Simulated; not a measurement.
Results of PBE (PAW) for rutile ZnF2.

Settings: plane-wave cutoff 520 eV, 8×8×8 k mesh, perturbation theory, force constants from a 4×4×4 q mesh, scalar-relativistic PAW data made under PBE.

Question: Estimate the zero-point energy that the calculation returns.

Answer: 
- zero-point energy = 0.044 eV/atom

Computing time: about 2.2 core-hours (a rough figure).
